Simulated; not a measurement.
## ZrS2 under a change: isotropic strain +1.50 %

Take ZrS₂ in the CdI2 type structure (space group P-3m1, No. 164; a = 3.578 Å, c = 5.540 Å; layered, stacked along the Cartesian z axis) as the base.

It is then changed as follows: an isotropic linear strain of +1.50 %; the atoms relax in the strained cell.

All numbers come from plane-wave PAW DFT at the PBEsol-D3(BJ) level (unnamed code 420 eV), no spin-orbit coupling. k-mesh 11×11×6 (Γ-centred); smearing 0.05 eV (Fermi–Dirac).

Space group: P-3m1 (No. 164) (base P-3m1 (No. 164))
Energy relative to the base (free energy F): +6.4 meV/atom
Pressure (mean of the normal stresses, compression positive): -2.08 GPa (base 0.00 GPa)
Band gap: 0.52 eV (base 0.29 eV)
Gap character: indirect, Γ → L (base indirect, Γ → L)
Smallest direct gap: 1.26 eV (base 1.22 eV)
Mean gap deformation potential ΔEg/Δln V: +5.2 eV
Width of the top valence band: 2.16 eV (base 2.29 eV)
Valence-band top at Γ (three highest levels, from the VBM): 0.00, -0.33, -0.33 eV (base 0.00, -0.35, -0.35 eV)

Stability against distortions was not tested. The zero or small gap of ZrS2 can change with the level of theory.
